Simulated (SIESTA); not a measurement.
# A self-consistent single point of ZnS (F-43m, 2 atoms in the cell) with SIESTA

Level of theory: GGA PBE, numerical atomic orbitals DZP, PseudoDojo PBE standard norm-conserving potentials (rewritten from UPF to PSML) run with SIESTA.

The input file:

```
# files in the folder: Zn.psml S.psml (PseudoDojo PBE standard)
SystemName  ZnS
SystemLabel siesta

NumberOfAtoms                2
NumberOfSpecies              2
%block ChemicalSpeciesLabel
  1 30 Zn
  2 16 S
%endblock ChemicalSpeciesLabel
LatticeConstant              1.0 Bohr
%block LatticeVectors
     0.000000000    5.137267713    5.137267713
     5.137267713    0.000000000    5.137267713
     5.137267713    5.137267713    0.000000000
%endblock LatticeVectors
AtomicCoordinatesFormat      Ang
%block AtomicCoordinatesAndAtomicSpecies
     0.000000000    0.000000000    0.000000000  1
     1.359262500    1.359262500    1.359262500  2
%endblock AtomicCoordinatesAndAtomicSpecies

XC.functional                GGA
XC.authors                   PBE
PAO.BasisSize                DZP
PAO.EnergyShift              0.01 Ry
MeshCutoff                   400 Ry
%block kgrid.MonkhorstPack
    8   0   0  0.0
    0   8   0  0.0
    0   0   8  0.0
%endblock kgrid.MonkhorstPack
OccupationFunction           FD
ElectronicTemperature        0.02 eV

MaxSCFIterations             150
SCF.Mixer.Method             Pulay
SCF.Mixer.Weight             0.1
SCF.Mixer.History            8
SCF.DM.Tolerance             1.0E-05
Diag.ParallelOverK           true
WriteForces                  true
```

The program printed (abridged):

```
reinit: Reading from file input.fdf

reinit: System Name: ZnS
reinit: System Label: siesta

coor:   Atomic-coordinates input format  =     Cartesian coordinates
coor:                                          (in Angstroms)

siesta: Atomic coordinates (Bohr) and species
siesta:      0.00000   0.00000   0.00000  1        1
siesta:      2.56863   2.56863   2.56863  2        2

siesta: System type = bulk

initatomlists: Number of atoms, orbitals, and projectors:      2    32    36

siesta: ******************** Simulation parameters ****************************
redata: Spin configuration                          = none
redata: Time-Reversal Symmetry                      = T
redata: Number of Atomic Species                    =        2
redata: Mesh Cutoff                                 =   400.0000 Ry
redata: Net charge of the system                    =     0.0000 |e|
redata: Min. number of SCF Iter                     =        0
redata: Max. number of SCF Iter                     =      150
redata: SCF convergence failure will abort job
redata: SCF mix quantity                            = Hamiltonian
redata: Mix DM or H after convergence               =   F
redata: Recompute H after scf cycle                 =   F
redata: Mix DM in first SCF step                    =   T
redata: No kicks to SCF
redata: DM Mixing Weight for Kicks                  =     0.5000
redata: Require Harris convergence for SCF          =   F
redata: Harris energy tolerance for SCF             =     0.000100 eV
redata: Require DM convergence for SCF              =   T
redata: DM tolerance for SCF                        =     0.000010
redata: Require EDM convergence for SCF             =   F
redata: EDM tolerance for SCF                       =     0.001000 eV
redata: Require H convergence for SCF               =   T
redata: Hamiltonian tolerance for SCF               =     0.001000 eV
redata: Require (free) Energy convergence for SCF   =   F
redata: (free) Energy tolerance for SCF             =     0.000100 eV
redata: Using DFT-D3 dispersion                     =   F
redata: Using Saved Data (generic)                  =   F
redata: Method of Calculation                       = Diagonalization
redata: Electronic Temperature                      =   232.0904 K
redata: Number of TDED substeps                     =        3
redata: Dynamics option                             = Single-point calculation
redata: Save all siesta data in one NC              =   F
redata: ***********************************************************************

%block SCF.Mixers
  Pulay
%endblock SCF.Mixers

%block SCF.Mixer.Pulay
  # Mixing method
  method pulay
  variant stable

  # Mixing options
  weight 0.1000
  weight.linear 0.1000
  history 8
%endblock SCF.Mixer.Pulay

DM_history_depth set to one: no extrapolation allowed by default for geometry relaxation
Size of DM history Fstack: 1
Total number of electrons:    26.000000
Total ionic charge:    26.000000

* ProcessorY, Blocksize:    1  33

* Orbital distribution balance (max,min):    32    32

k-point displ. along   1 input, could be:     0.00    0.50
k-point displ. along   2 input, could be:     0.00    0.50
k-point displ. along   3 input, could be:     0.00    0.50
 Kpoints in:          320 . Kpoints trimmed:          296

siesta: k-grid: Number of k-points = 296
siesta: k-points from Monkhorst-Pack grid
siesta: k-cutoff (effective) =    15.378 Ang
siesta: k-point supercell and displacements
siesta: k-grid:     8     0     0      0.000
siesta: k-grid:     0     8     0      0.000
siesta: k-grid:     0     0     8      0.000

diag: Algorithm                                     = D&C
diag: Parallel over k                               =   F
diag: Use parallel 2D distribution                  =   F
diag: Parallel block-size                           = 33
diag: Parallel distribution                         =     1 x     1
diag: Used triangular part                          = Lower
diag: Absolute tolerance                            =  0.100E-15
diag: Orthogonalization factor                      =  0.100E-05
diag: Memory factor                                 =  1.0000

superc: Internal auxiliary supercell:     5 x     5 x     5  =     125
superc: Number of atoms, orbitals, and projectors:    250   4000   4500

                        Single-point calculation

superc: Internal auxiliary supercell:     5 x     5 x     5  =     125
superc: Number of atoms, orbitals, and projectors:    250   4000   4500

outcell: Unit cell vectors (Ang):
        0.000000    2.718525    2.718525
        2.718525    0.000000    2.718525
        2.718525    2.718525    0.000000

outcell: Cell vector modules (Ang)   :    3.844575    3.844575    3.844575
outcell: Cell angles (23,13,12) (deg):     60.0000     60.0000     60.0000
outcell: Cell volume (Ang**3)        :     40.1819
new_DM -- step:     1
Initializing Density Matrix...

Attempting to read DM from file... Failed...
DM filled with atomic data:

InitMesh: MESH = 40 x 40 x 40 = 64000
InitMesh: Mesh cutoff (required, used) =   400.000   448.763 Ry

stepf: Fermi-Dirac step function

        iscf     Eharris(eV)        E_KS(eV)     FreeEng(eV)     dDmax    Ef(eV) dHmax(eV)
   scf:    1    -5932.356458    -5967.671537    -5967.671724  0.942649  0.163567 34.838044
   scf:    2    -5991.306690    -5980.737086    -5980.737086  0.186593 -1.036450 20.826729
   scf:    3    -5989.872449    -5986.182563    -5986.182563  0.336495 -1.086228  6.986434
   scf:    4    -5986.622264    -5986.411171    -5986.411171  0.042223 -1.329219  5.464427
   scf:    5    -5986.913610    -5986.712929    -5986.712929  0.108860 -2.242367  1.189440
   scf:    6    -5986.731226    -5986.729795    -5986.729795  0.042674 -2.537138  0.372300
   scf:    7    -5986.731989    -5986.731261    -5986.731261  0.012563 -2.468138  0.003695
   scf:    8    -5986.731182    -5986.731229    -5986.731229  0.001850 -2.459274  0.053369
   scf:    9    -5986.731280    -5986.731262    -5986.731262  0.001970 -2.469565  0.002797
mix: Pulay -- inversion failed, > SVD [rank/size] 4 / 7
   scf:   10    -5986.731261    -5986.731262    -5986.731262  0.000035 -2.469468  0.003368
   scf:   11    -5986.731262    -5986.731262    -5986.731262  0.000114 -2.470146  0.000163
mix: Pulay -- inversion failed, > SVD [rank/size] 4 / 7
   scf:   12    -5986.731262    -5986.731262    -5986.731262  0.000005 -2.470116  0.000003

SCF Convergence by DM+H criterion
max |DM_out - DM_in|         :     0.0000053867
max |H_out - H_in|      (eV) :     0.0000026296
SCF cycle converged after 12 iterations

Using DM_out to compute the final energy and forces

siesta: E_KS(eV) =            -5986.7313

siesta: E_KS - E_eggbox =     -5986.7313

siesta: Atomic forces (eV/Ang):
     1   -0.000051   -0.000051   -0.000051
     2    0.000052    0.000052    0.000052
   Tot    0.000002    0.000002    0.000002
   Max    0.000052
   Res    0.000052    sqrt( Sum f_i^2 / 3N )
   Max    0.000052    constrained

Stress tensor Voigt[x,y,z,yz,xz,xy] (kbar):       16.22       16.22       16.22       -0.20       -0.20       -0.20
(Free)E + p*V (eV/cell)    -5987.1380
Target enthalpy (eV/cell)    -5986.7313

siesta: Program's energy decomposition (eV):
siesta: Ebs     =      -917.438111
siesta: Eions   =      7038.849596
siesta: Ena     =       358.612627
siesta: Ekin    =      2629.706192
siesta: Enl     =     -1273.514947
siesta: Eso     =         0.000000
siesta: Edftu   =         0.000000
siesta: DEna    =        31.847569
siesta: DUscf   =         3.779760
siesta: DUext   =         0.000000
siesta: Ex      =      -658.683366
siesta: Ec      =       -39.629502
siesta: Exc     =      -698.312868
siesta: Eharris =     -5986.731262
siesta: Etot    =     -5986.731262
siesta: FreeEng =     -5986.731262

siesta: Stress tensor (static) (eV/Ang**3):
siesta:     0.010123   -0.000122   -0.000122
siesta:    -0.000122    0.010123   -0.000122
siesta:    -0.000122   -0.000122    0.010123

siesta: Cell volume =         40.181856 Ang**3

siesta: Pressure (static):
siesta:                Solid            Molecule  Units
siesta:          -0.00011025         -0.00011027  Ry/Bohr**3
siesta:          -0.01012279         -0.01012453  eV/Ang**3
siesta:         -16.21849155        -16.22128963  kBar
```

The run converged in 12 iterations.

The starting cell has typed, rounded lattice constants, without a prior relaxation at this level. Its lattice was rescaled by up to half a per cent. Values carry the incompleteness of an atom-centred basis.
